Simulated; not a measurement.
Band offset of ZnSe/CdS (001) on Ge by the potential line-up, from a (001) superlattice of 6 double layers of ZnSe and 6 of CdS (both in the zinc blende type), in-plane lattice that of Ge; the last plane of CdS is replaced by that of ZnSe, so both interfaces are alike; the cell holds Zn6Se7Cd6S5 (CdS held in this type, which need not be the stable form). Offsets are the edge of CdS less that of ZnSe.

Values marked by level come from PBE (plane waves to 420 eV, PAW); HSE06 (plane waves to 420 eV, PAW). Geometries and values that name no level are of the first. Spin–orbit coupling is left out; PBE gaps are too small against experiment. Its k-point mesh 6×6×1, Fermi–Dirac width 0.01 eV. HSE06 ran on meshes of its own (5×5×4, 5×5×3); its edges and gaps are taken over the mesh and over extra points off it, mostly where PBE has its edges.

| quantity (eV) | ZnSe | CdS |
|---|---|---|
| valence edge over the bulk's mean potential (HSE06) | 0.727 | 0.470 |
| conduction edge over the same (HSE06) | 2.928 | 2.481 |

In the superlattice the mean electrostatic potential energy in CdS lies -0.127 eV against that in ZnSe (PBE).

Task: Work out the offsets and the type of alignment.

Result: Valence: 0.470 − (0.727) + (-0.127) = -0.384 eV. Conduction: 2.481 − (2.928) + (-0.127) = -0.574 eV. The junction is type II (staggered).
